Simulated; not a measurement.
Starting structure for OH on the (111) surface of silicon (2x2 Si adatom at T4; a constructed slab, bottom: 4 F on 4 bottom sites), one in a cell of 52 Å², started at the site 'top Si #2'.

```xyz
39
Lattice="7.7357 0.0000 0.0000 -3.8679 6.6994 0.0000 0.0000 0.0000 32.5000" Properties=species:S:1:pos:R:3 pbc="T T T"
Si     0.0000     0.0000    11.1928
Si     3.8679     0.0000    11.1928
Si    -1.9339     3.3497    11.1928
Si     1.9339     3.3497    11.1928
Si     0.0000     2.2331    11.9824
Si     3.8679     2.2331    11.9824
Si    -1.9339     5.5828    11.9824
Si     1.9339     5.5828    11.9824
Si     0.0066     2.2293    14.3613
Si     3.8613     2.2293    14.3613
Si    -1.9339     5.5904    14.3613
Si     1.9339     5.5828    14.3117
Si     1.9339     1.1166    15.1865
Si     5.8018     1.0929    15.1202
Si     0.0205     4.4781    15.1202
Si     3.8474     4.4781    15.1202
Si     1.9339     1.1166    17.5754
Si     5.8018     1.0378    17.4865
Si     0.0682     4.5056    17.4865
Si     3.7997     4.5056    17.4865
Si     0.0079     0.0046    18.3989
Si     3.8599     0.0046    18.3989
Si    -1.9339     3.3497    17.8971
Si     1.9339     3.3405    18.3989
Si    -0.1331    -0.0769    20.8136
Si     4.0010    -0.0769    20.8136
Si    -1.9339     3.3497    20.1852
Si     1.9339     3.5034    20.8136
Si    -0.0975     2.2894    21.3133
Si     3.9654     2.2894    21.3133
Si    -1.9339     5.4702    21.3133
Si     1.9339     5.5828    21.9584
F      0.0166     0.0096     9.5733
F      3.8513     0.0096     9.5733
F     -1.9339     3.3497     9.5739
F      1.9339     3.3305     9.5733
Si    -1.9339     3.3497    22.6158
O      1.9339     5.5828    23.7558
H      2.4839     5.5828    24.5558
```

All values below come from PBE (plane waves to 420 eV, PAW).

Set-up: 39 atoms, 13.0 Å thick at the start with caps and adatoms under the adsorbate (thin: gaps and levels are the slab's own); mesh 3x3x1; 0.01 eV smearing; dipole correction on; 20 atoms held, the rest relaxed; no symmetry held; spin-polarised, no spin-orbit, no U, no dispersion correction. Held atoms (counted from 1): 1, 2, 3, 4, 5, 6, 7, 8, 9, 10, 11, 12, 13, 14, 15, 16, 33, 34, 35, 36.

Q: Which atoms move most when this structure relaxes, how far, and what energy is gained?

A: the energy falls by 1.17 eV. The run ends with a moment of 1.0 μB a cell. At the end it is bonded to Si. In PBE it is, or lies within 0.03 eV of, the lowest of the starts that converged. Moves over a fifth of the largest (Å, atoms counted from 1):

```csv
atom,Δx,Δy,Δz
H39,0.10,-0.34,-0.84
O38,-0.09,0.06,-0.52
Si32,-0.01,0.01,-0.40
Si37,-0.01,0.01,0.26
```

Path of the relaxation:

```csv
step,E − E_final (eV),largest force component (eV/Å)
1,1.174,2.553
2,0.540,1.646
3,0.213,0.724
4,0.083,0.438
5,0.018,0.248
6,0.002,0.084
7,0.000,0.025
```
